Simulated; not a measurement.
Report: rocksalt SrO (Fm-3m), biaxial stress in the (001) plane

Cell and atoms are relaxed with PBEsol to each stress (compression positive); bands and masses by r2SCAN, rigid bands (plane waves, PAW, scalar-relativistic). Strains are changes of length against the unloaded cell.

```yaml
crystal:
  lattice:
    - [0.00000, 2.56121, 2.56121]
    - [2.56121, 0.00000, 2.56121]
    - [2.56121, 2.56121, 0.00000]
  atoms:
    - { symbol: Sr, position: [0.00000, 0.00000, 0.00000] }
    - { symbol: O, position: [0.50000, 0.50000, 0.50000] }
```

```
stress (GPa)  strain [001] (%)  strain [100] (%)  gap (eV)  mₑ* [001]  mₑ* [100]  mₕ* [001]  mₕ* [100]
------------  ----------------  ----------------  --------  ---------  ---------  ---------  ---------
-5.40                    -1.61              3.27     3.575       1.18       0.42       0.41        6.5
-3.60                    -1.01              1.99     3.656       1.15       0.41       0.44        5.3
-1.80                    -0.48              0.92     3.727       0.88       0.43       0.58        2.9
0                            0                 0     3.791       0.51       0.51       1.39       1.39
1.80                      0.45             -0.82     3.753       0.42       0.57        3.4       0.98
3.60                      0.86             -1.56     3.719       0.41       0.58        4.9       0.89
5.40                      1.26             -2.24     3.688       0.41       0.58        5.1       0.86
```

[001] is the normal of the loaded plane; [010] strains as [100]. Masses are conductivity masses at 300 K in electron masses.

Question: From the two loads next to zero, find the biaxial modulus and the ratio of out-of-plane to in-plane strain.

Answer: Between -1.80 and 1.80 GPa the strain along [100] changes by -1.74 % and that along [001] by 0.93 %. The modulus is 3.60/0.0174 = 210 GPa and the ratio of the strains 0.53 (PBEsol, atoms relaxed). For a cubic (001) plane the ratio is 2C₁₂/C₁₁ and the modulus C₁₁ + C₁₂ − 2C₁₂²/C₁₁, which gives C₁₁ ≈ 184 GPa and C₁₂ ≈ 49 GPa.

Question: Is the response still linear at the largest tension?

Answer: The modulus predicts 2.61 % at -5.40 GPa; the table has 3.27 %, so the crystal is softer there.

Question: How fast does the gap move on either side of zero load?

Answer: Under tension, (3.727 − 3.791) eV over -1.80 GPa = 36 meV/GPa, or about -7.0 eV per unit strain; under compression, (3.719 − 3.791) eV over 3.60 GPa = -20 meV/GPa, or about 4.6 eV per unit strain. The two slopes part by 56 meV/GPa; gaps are resolved to about 0.01 eV, which allows 8 meV/GPa, so they differ, even in sign: the gap has a turning point near zero load.

Question: Take the carrier density and the relaxation time as fixed, so that ρ ∝ m*. What gauge factor (Δρ/ρ)/ε follows for current along [100] at the loads next to zero?

Answer: electrons at -1.80 GPa: (0.43/0.51 − 1)/0.0092 ≈ -17; holes at -1.80 GPa: (2.9/1.39 − 1)/0.0092 ≈ 120; holes at 1.80 GPa: (0.98/1.39 − 1)/-0.0082 ≈ 36. These are means over a finite load; the small-strain gauge factor differs, most where the load has already emptied the upper valleys or bands. Carriers and loads whose mass moves by under 12 % aren't resolved and aren't listed. The change of shape, which adds a term of order 1 to 2, and that of the scattering between valleys or bands are left out.

Masses are those of dilute carriers in rigid bands with one relaxation time, without polarons. Third decimals of gaps are kept for the arithmetic. Spin-orbit coupling is left out; it splits the top of the valence band and so changes the gap and its response. Every relaxation keeps the rocksalt phase (space group I4/mmm under this load), so a transition, a distortion that breaks the symmetry or fracture can't show.
